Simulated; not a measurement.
## Effect of biaxial strain −3.00 %, plane normal [001], relaxed out of plane on LiCl

Base system: LiCl in the rock salt structure (space group Fm-3m, No. 225; a = 5.1504 Å). Axes: x, y, z lie along the cube axes.

The change: biaxial strain −3.00 %, plane normal [001], relaxed out of plane (Cartesian); in-plane vectors clamped, the third vector and the atoms free.

Calculations: PBE, spin-orbit coupling left out. Γ-centred 11×11×11 mesh, Fermi–Dirac width 0.05 eV.

```json
[
 {"quantity": "volume per atom", "base": "17.08 Å³", "changed": "16.52 Å³", "shift": "-0.56 Å³"},
 {"quantity": "space group", "base": "Fm-3m (No. 225)", "changed": "I4/mmm (No. 139)", "shift": "–"},
 {"quantity": "shortest interatomic distance", "base": "2.575 Å", "changed": "2.498 Å", "shift": "-0.077 Å"},
 {"quantity": "energy relative to the base (free energy F)", "base": "0 meV/atom", "changed": "+6.1 meV/atom", "shift": "+6.1 meV/atom"},
 {"quantity": "band gap", "base": "6.26 eV", "changed": "6.37 eV", "shift": "+0.11 eV"},
 {"quantity": "gap character", "base": "direct at Γ", "changed": "direct at Γ", "shift": "–"},
 {"quantity": "electron mass", "base": "0.47 mₑ (at Γ)", "changed": "0.44 mₑ out of plane, 0.48 mₑ in plane (at Γ)", "shift": "–"},
 {"quantity": "hole mass", "base": "–", "changed": "0.58 mₑ out of plane, 2.0 mₑ in plane (at Γ)", "shift": "–"},
 {"quantity": "valence-band top at Γ (three highest levels, from the VBM)", "base": "–", "changed": "0.00, -0.13, -0.13 eV", "shift": "–"},
 {"quantity": "valley order (the lowest conduction-band minima on the path, energy above the VBM, named in the base's zone)", "base": "Γ 6.26 eV; L along ⟨111⟩ 6.73 eV", "changed": "Γ 6.37 eV; L along [1-1-1] 6.67 eV; X along [100] 7.77 eV", "shift": "–"},
 {"quantity": "out-of-plane strain", "base": "–", "changed": "+2.82 %", "shift": "–"},
 {"quantity": "ratio −ε⊥/ε∥", "base": "–", "changed": "0.94", "shift": "–"},
 {"quantity": "mean in-plane stress (compression positive)", "base": "–", "changed": "+2.0 GPa", "shift": "–"}
]
```

Final structure (turned so that z lies along the plane normal):

```xyz
2
Lattice="3.5326 0.0000 0.0000 0.0000 3.5326 0.0000 1.7663 -1.7663 2.6478" Properties=species:S:1:pos:R:3 pbc="T T T"
Li     0.0000     0.0000     0.0000
Cl     1.7663     1.7663     0.0000
```

Effective masses come from finite differences of ±0.01 Å⁻¹. Stability against distortions was not tested. Labels are those of the standard path for the cell's own space group.
